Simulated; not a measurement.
Run on CsVN2 (Fd-3m, 8 atoms in the cell): relaxation of cell and atoms.

Method: PBEsol, default PAW files made with PBE (plane waves).

The change in words: atoms on their sites; basis.ecutwfc: 420 eV → 505 eV; relax: default → cell and atoms. Reference geometry:
```
CELL_PARAMETERS angstrom
      0.00000     4.19280     4.19280
      4.19280     0.00000     4.19280
      4.19280     4.19280     0.00000
ATOMIC_POSITIONS crystal
  Cs 0.25344 0.25344 0.25344
  Cs 0.00000 0.00000 0.00000
  V  0.75000 0.75000 0.75000
  V  0.50000 0.50000 0.50000
  N  0.62500 0.62500 0.62500
  N  0.12500 0.62500 0.62500
  N  0.62500 0.62500 0.12500
  N  0.62500 0.12500 0.62500
```

Reference input (self-consistent single point, DFT, PBEsol, plane waves, default PAW files made with PBE): basis.ecutwfc = 420 eV; kpoints.mp_grid.grid = 4 4 4; hamiltonian.xc = pbesol; hamiltonian.pseudopotentials = {kind: paw} (the program's default PAW files); scf.occupations.method = fixed. This run's input differs from it in these lines:

Input:
```diff
@@ -6,3 +6,3 @@
   atoms:
-    - { symbol: Cs, position: [0.253443, 0.253443, 0.253443] }
+    - { symbol: Cs, position: [0.250000, 0.250000, 0.250000] }
     - { symbol: Cs, position: [0.000000, 0.000000, 0.000000] }
@@ -15,3 +15,3 @@
 basis:
-  ecutwfc: 420.0
+  ecutwfc: 505.0
 kpoints:
@@ -23,2 +23,4 @@
   occupations: { method: fixed }
+relax:
+  cell: {}
 output:
```

Log, with long lists cut:

```
   [... SCF lines of the steps left out ...]
relax step   1: F+E_penalty+E_count = -18462.82869307 eV  Δ(F+E_penalty+E_count) = +0.000e0 eV  max|allowed force component| = 1.735e-18 eV/Å  Δτ_max = 0.0000 Å  P = -3.932 GPa  Ω = 147.415 Å³  (8 SCF iters, dr2 threshold 1.00e-7 eV, accepted)
relax step   2: F+E_penalty+E_count = -18462.89054023 eV  Δ(F+E_penalty+E_count) = -6.185e-2 eV  max|allowed force component| = 9.469e-18 eV/Å  Δτ_max = 0.0000 Å  P = -1.337 GPa  Ω = 143.709 Å³  energy of the carried Pulay correction = +2.362e-4 eV  [...]
   [... lines left out ...]
relax step   4: F+E_penalty+E_count = -18462.89794645 eV  Δ(F+E_penalty+E_count) = -2.133e-5 eV  max|allowed force component| = 1.142e-17 eV/Å  Δτ_max = 0.0000 Å  P = -0.001 GPa  Ω = 141.980 Å³  energy of the carried Pulay correction = +3.484e-4 eV  [...]
relax step   5: F+E_penalty+E_count = -18462.89764445 eV  Δ(F+E_penalty+E_count) = +3.020e-4 eV  max|allowed force component| = 4.987e-18 eV/Å  Δτ_max = 0.0000 Å  P = -0.003 GPa  Ω = 141.980 Å³  stress off target by 2.61e-3 GPa  SCF on the basis [...]
basis re-selected at this cell: Δ(F+E_penalty+E_count) = +3.020e-4 eV, ΔP = -0.001 GPa vs the last step
the relaxation is at rest under the 48 symmetry operations that the run kept from its start: a minimum is not shown …
Free energy (F): -18462.897644 eV
Internal energy: -18462.897644 eV  (E = F + TS)
E sigma→0 (E₀):  -18462.897644 eV
Fermi energy:    8.449548 eV
--- Forces (eV/Å), atoms counted from 1 ---
  atom   1  Cs     0.00000000    -0.00000000    -0.00000000
   [... zero for the other atoms too ...]
--- Stress (GPa, compression-positive) ---
   [... lines left out ...]
  cell:  # Å, volume = 141.9803 Å³
   [... lines left out ...]
    - { symbol: V, position: [0.75, 0.75, 0.75] }
    - { symbol: V, position: [0.5, 0.5, 0.5] }
    - { symbol: N, position: [0.6250000000000001, 0.6250000000000001, 0.6250000000000001] }
    - { symbol: N, position: [0.12499999999999989, 0.6250000000000001, 0.625] }
    - { symbol: N, position: [0.6250000000000001, 0.6250000000000001, 0.12499999999999989] }
    - { symbol: N, position: [0.6250000000000001, 0.12499999999999989, 0.625] }
```

The run converged. 

Summary of the result:
- Free energy E − TS (on the zero of these files) = -18462.8976 eV
- Top of the valence band (on the code's own zero) = 8.45 eV
- Gap on the k-point mesh = 0.54 eV
- Pressure = 0.00 GPa
- Final cell = a = b = c = 5.8557 Å, α = β = γ = 60.00°
- Final volume per atom = 17.75 Å³
- Relaxation steps = 5

The starting cell comes from a database of computed structures (which also holds hypothetical and non-ambient phases and stackings), without a prior relaxation at this level. Its lattice was rescaled by up to half a per cent. The relaxation keeps the symmetry of its start, so its end need not be a minimum. The program's pressure includes its estimate of the finite-basis (Pulay) stress.
